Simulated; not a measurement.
```xyz
24
Lattice="4.2125 0.0000 0.0000 0.0000 4.2125 0.0000 0.0000 0.0000 34.6571" Properties=species:S:1:pos:R:3 pbc="T T T"
Ca     0.0000     0.0000    -0.0137
Se     2.1063     2.1063    -0.0087
Ca     2.1063     2.1063     2.9785
Se     0.0000     0.0000     2.9770
Ca     0.0000     0.0000     5.9546
Se     2.1063     2.1063     5.9536
Ca     2.1063     2.1063     8.9317
Se     0.0000     0.0000     8.9327
Ca     0.0000     0.0000    11.9078
Se     2.1063     2.1063    11.9093
Ca     2.1063     2.1063    14.9000
Se     0.0000     0.0000    14.8950
Cd     0.0000     0.0000    17.7660
Se     2.1063     2.1063    17.8241
Cd     2.1063     2.1063    20.5854
Se     0.0000     0.0000    20.5681
Cd     0.0000     0.0000    23.3690
Se     2.1063     2.1063    23.3735
Cd     2.1063     2.1063    26.1744
Se     0.0000     0.0000    26.1699
Cd     0.0000     0.0000    28.9580
Se     2.1063     2.1063    28.9753
Cd     2.1063     2.1063    31.7774
Se     0.0000     0.0000    31.7194
```

Calculation: PBE (plane waves to 420 eV, PAW). Spin–orbit coupling is left out; PBE gaps are too small against experiment. Its k-point mesh 7×7×1, Fermi–Dirac width 0.01 eV.

Question: This cell holds two materials in layers. Name them, and give its gap.

Answer: A (001) superlattice of 6 layers of CaSe and 6 of CdSe (both in the rock salt type), in-plane lattice that of CaSe; the cell holds Ca6Se12Cd6 (CdSe held in this type, which need not be the stable form).
| Property | Value |
|---|---|
| strain of bulk CdSe held on this lattice, in plane and along the normal | +3.84 %, then -2.58 % |
| PBE gap of the superlattice over the mesh and listed points off it | none: the band edges overlap by about 0.02 eV |
